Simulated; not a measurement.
Defect: interstitial Ag in beta Ga2O3, charge state +1. These are PBE, PAW (plane waves to 420 eV) values and carry that method's errors.

120-site cell at the relaxed PBE lattice, the Γ point alone, smearing 0.01 eV, spin-restricted, no finite-size correction. Energies are static. The charge state is imposed; whether it is stable for some Fermi level was not computed. Sites that were not tried may lie lower.

Barriers: single points on a 2×2×2 k-point mesh shifted by half a step at the bands' geometries (they differ from the bands' own by up to 0.05 eV, and are uncertain by about as much).

The step: several atoms move together, Ag the farthest. Atoms about the jump, Cartesian Å from the middle of the jump, before and after:

```tsv
atom	x0	y0	z0	x1	y1	z1
Ag1	0.00	-0.78	0.00	0.00	0.78	0.00
O2	-1.73	0.09	0.57	-1.73	-0.09	0.57
O3	1.31	1.50	-0.66	1.74	1.64	-0.57
O4	1.74	-1.64	-0.57	1.31	-1.50	-0.66
Ga5	-1.96	0.07	-1.40	-1.96	-0.07	-1.40
Ga6	1.73	1.51	1.17	1.96	1.62	1.40
Ga7	1.96	-1.62	1.40	1.73	-1.51	1.17
O8	-0.39	0.02	-2.52	-0.39	-0.02	-2.52
Ga9	1.77	0.05	-1.94	1.77	-0.05	-1.94
O10	0.39	-1.57	2.52	0.30	-1.49	2.41
O11	0.30	1.49	2.41	0.39	1.57	2.52
Ga12	-1.65	1.60	1.81	-1.77	1.59	1.94
Ga13	-1.77	-1.59	1.94	-1.65	-1.60	1.81
O14	2.79	0.01	1.53	2.79	-0.01	1.53
O15	-1.24	3.10	0.61	-1.32	3.04	0.66
O16	-1.32	-3.04	0.66	-1.24	-3.10	0.61
```

Problem. Where do these atoms stand at the saddle point, and how high is it?

Solution. 
```tsv
atom	x	y	z
Ag1	0.11	0.00	0.10
O2	-1.88	0.00	0.63
O3	1.53	1.56	-0.62
O4	1.53	-1.56	-0.62
Ga5	-1.96	0.00	-1.37
Ga6	1.85	1.58	1.27
Ga7	1.85	-1.58	1.27
O8	-0.38	0.00	-2.50
Ga9	1.81	0.00	-1.97
O10	0.34	-1.53	2.44
O11	0.34	1.53	2.44
Ga12	-1.73	1.59	1.87
Ga13	-1.73	-1.59	1.87
O14	2.79	0.00	1.53
O15	-1.26	3.06	0.63
O16	-1.26	-3.06	0.63
```
It lies 0.15 eV above the start and 0.15 eV above the end. The saddle point's order was not checked, and it lies on a symmetry element of the cell, where a band can be held.
